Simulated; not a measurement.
## SrTe, response to strain

The parent structure is SrTe in the rock salt structure (space group Fm-3m, No. 225; a = 6.719 Å). Axes: x, y, z lie along the cube axes.

Strains are applied to the cell, with the other cell strains held at zero, and any free atomic positions relax.

Calculations: PBE, PAW, 420 eV (no spin-orbit coupling).

Notes on the quantities. pressure: mean of the normal stresses, compression positive. band gap: the k-mesh is 9×9×9, Γ-centred, and leaves out the zone-boundary point X, so gaps read on it can be slightly too large where the conduction band has its minimum there; the trend is safer than the absolute values.

```
variant                           pressure  shortest interatomic distance    band gap
------------------------------  ----------  -----------------------------  ----------
base                             -0.01 GPa                       336.0 pm     1.78 eV
uniaxial strain ε_zz = −2.00 %    0.71 GPa                       329.2 pm     1.72 eV
uniaxial strain ε_zz = −1.50 %    0.52 GPa                       330.9 pm     1.73 eV
uniaxial strain ε_zz = −1.00 %    0.33 GPa                       332.6 pm     1.75 eV
uniaxial strain ε_zz = −0.50 %    0.16 GPa                       334.3 pm     1.77 eV
uniaxial strain ε_zz = +0.50 %  (withheld)                       336.0 pm  (withheld)
uniaxial strain ε_zz = +1.00 %   -0.31 GPa                       336.0 pm     1.80 eV
uniaxial strain ε_zz = +2.00 %   -0.59 GPa                       336.0 pm     1.83 eV
uniaxial strain ε_zz = +2.50 %   -0.72 GPa                       336.0 pm     1.84 eV
uniaxial strain ε_zz = +3.00 %   -0.84 GPa                       336.0 pm     1.85 eV
```

Question: Some entries are withheld; estimate them.

Answer: 
- uniaxial strain ε_zz = +0.50 %, pressure: -0.17 GPa
- uniaxial strain ε_zz = +0.50 %, band gap: 1.79 eV

With Te present, leaving out spin-orbit coupling can change the band edges. Stability against distortions was not tested.
